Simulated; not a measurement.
Bond-angle distributions (per cent of the angles at each element, bins of 10°) of a relaxed model of amorphous Al28O43Mg at 3.10 g/cm³. Computed with PBE, scalar-relativistic without spin-orbit coupling (plane waves to 420 eV, PAW).

A CHGNet melt-quench gave the starting glass, which DFT then relaxed. O atoms were pushed apart under 1.9 Å during the dynamics, to hinder bonds among them. The hot cell started wider than the set density and was brought back towards it in steps. It is the lowest in DFT energy of 2 quenches. It is a model cell: composition and starting density were chosen by hand, and all elements were melted together. No dispersion term was used. Its density started from a set value of 3.10 and ended at 3.10 g/cm³. The simulated quench (nominally 280 K/ps over its main leg) is rapid and tends to freeze in more defects than a deposited or slowly cooled glass has. One small periodic cell is one sample of the glass; other quenches scatter about these values. The volume was held where the preparation left it, at a PBE pressure of 0.3 GPa. Stress components on the final sampling reach 2.8 GPa. Cycles of charging lowered its energy after that relaxation.

Neighbours within Al-Al 2.66 Å, Al-O 2.38 Å, Al-Mg 2.93 Å, O-O 1.58 Å, O-Mg 2.48 Å, Mg-Mg 3.19 Å count as bonded. Two cations that share two anions don't count as bonded, nor two that share one unless they lie closer than Al-Al 2.59 Å, Al-Mg 2.85 Å, Mg-Mg 3.10 Å.

| angle (°) | at Al | at O |
|---|---|---|
| 50-60 | 0 | 0 |
| 60-70 | 0 | 0 |
| 70-80 | 6 | 1 |
| 80-90 | 19 | 6 |
| 90-100 | 19 | 14 |
| 100-110 | 21 | 9 |
| 110-120 | 14 | 27 |
| 120-130 | 8 | 21 |
| 130-140 | 0 | 12 |
| 140-150 | 4 | 6 |
| 150-160 | 2 | 3 |
| 160-170 | 5 | 0 |
| 170-180 | 1 | 1 |

They go with these counts of neighbours within the cut-offs, cation contacts included: Al mean 4.6, most often 4; O mean 3.1, most often 3.
